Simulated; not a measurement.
# Bader charge of Te (e) in related cells

Cell A: MgTe (wurtzite, P6₃mc), 4 atoms in the cell, k-point mesh 12×12×6 on the run's own vectors. Conventional cell: a = 4.541 Å, b = 4.541 Å, c = 7.388 Å, α = 90.00°, β = 90.00°, γ = 120.00°.

Cell B: Te (P3₁21), 3 atoms in the cell, k-point mesh 12×12×6 on the run's own vectors. Conventional cell: a = b = 4.3164 Å, c = 5.9666 Å, α = β = 90.00°, γ = 120.00°.

Computed with an electronic-structure code (plane waves, PAW), the program's default PAW set, cutoff 420 eV. The structures are at rest with PBE+D3(BJ); other levels are single points on them. Neutral cells; Fermi-Dirac smearing of at most 0.05 eV in the solids, energies taken to zero width. The lattices are those relaxed with PBE+D3(BJ), so at other levels the solids can be strained. Spin-orbit coupling is left out. A dispersion term ran beside these levels; it doesn't touch the electrons. Electrons of density maxima off the nuclei are shared among the atoms. Mean over the atoms, with the range where they differ; positive means electrons lost.

| cell | PBE |
|---|---|
| A | -1.54 |
| B | 0.00 |

With PBE the value of B exceeds that of A by 1.54 e.

The program is a quantum-chemistry and plane-wave code.
